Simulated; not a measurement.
Response to strain in BAs

Take BAs in the zinc blende structure (space group F-43m, No. 216; a = 4.8093 Å) as the base. Axes: x, y, z lie along the cube axes.

Strains are applied to the cell and any free atomic positions relax; under biaxial strain the out-of-plane vector relaxes too.

Method: PBE/PAW, no spin-orbit coupling.

Candidates:
(a) biaxial strain +2.50 %, plane normal [001], relaxed out of plane
(b) biaxial strain +2.00 %, plane normal [001], relaxed out of plane
(c) biaxial strain −1.00 %, plane normal [001], relaxed out of plane
(d) biaxial strain −1.50 %, plane normal [001], relaxed out of plane
(e) biaxial strain +1.00 %, plane normal [001], relaxed out of plane

Notes on the quantities. in-plane stress: mean in-plane stress (compression positive).

Q: Order them by in-plane stress, lowest first.

A: (a) biaxial strain +2.50 %, plane normal [001], relaxed out of plane (-6.8 GPa), (b) biaxial strain +2.00 %, plane normal [001], relaxed out of plane (-5.6 GPa), (e) biaxial strain +1.00 %, plane normal [001], relaxed out of plane (-2.9 GPa), (c) biaxial strain −1.00 %, plane normal [001], relaxed out of plane (+3.1 GPa), (d) biaxial strain −1.50 %, plane normal [001], relaxed out of plane (+4.8 GPa)

Whether these cells are dynamically stable was not tested.
